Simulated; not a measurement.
**Pressure series in SnTe**

The parent structure is SnTe in the rock salt structure (space group Fm-3m, No. 225; a = 6.4092 Å).

Cell and atoms are relaxed at each pressure.

Calculations: plane-wave PAW DFT at the PBE level (unnamed code 420 eV), without spin-orbit coupling.

### Question
Only one of these keeps a band gap in PBE without spin-orbit coupling. Which?
A) pressure 15 GPa
B) pressure 0.9 GPa
C) pressure −2 GPa

### Answer
C, pressure −2 GPa. Computed: pressure 0.9 GPa: zero; pressure −2 GPa: 0.20 eV; pressure 15 GPa: zero

Spin-orbit coupling, left out here, can open a gap where the valence and conduction bands near L have crossed, so the zeros under compression belong to this level of theory and don't show that real SnTe is gapless there. Load acts through the strain it causes; cell and atoms are relaxed under it. Stability against distortions was not tested. Competing high-pressure phases were not computed. The final runs are not spin-polarised. A zero or small gap of SnTe can also be the functional's error rather than a property of the material.
